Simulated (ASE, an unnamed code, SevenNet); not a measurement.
**L1₀ (CuAu-type) CuAu, enthalpy of formation**

Reference value: -0.093 eV/atom (measured, 320 K, no zero-point or thermal correction; as tabulated in Nepal et al. (2019), arXiv:1905.09348).

| level (code) | value (eV/atom) | difference (eV/atom) |
|---|---|---|
| EMT (ASE) | -0.008 | +0.085 |
| SevenNet-l3i5 | -0.046 | +0.047 |
| LDA (unnamed code) | -0.053 | +0.040 |
| PBE (unnamed code) | -0.052 | +0.041 |
| PBE-D3(BJ) (unnamed code) | -0.042 | +0.051 |
| PBE-D4 (unnamed code) | -0.026 | +0.067 |
| r²SCAN (unnamed code) | -0.054 | +0.039 |
| r²SCAN0 (unnamed code) | -0.101 | -0.008 |
| r²SCANh (unnamed code) | -0.077 | +0.016 |

The reference is too small against the doubts on it for a ranking.

The reference isn't brought to a static lattice, while the calculations are for one, so the differences are not the levels' errors alone.  Density-functional levels without +SOC have no spin–orbit coupling, which shifts binding energies of heavy elements. r²SCAN0, r²SCANh: the run has no spin polarisation, which suits Cu, Au and CuAu, as all three are non-magnetic. Each level is taken at its own relaxed cell. The unnamed code's density-functional and Hartree–Fock values are scalar-relativistic unless marked +SOC, with PAW data made under PBE.

Empirical potentials (EMT) are fitted to chosen data: where that held the value shown, agreement is built in, and what lay outside the fit can be far off. Machine-learned potentials (SevenNet-l3i5) are trained on DFT data: a solid inside that data is no test of them.

Differences are worked out from the printed values.

The unnamed code is a first-principles code.
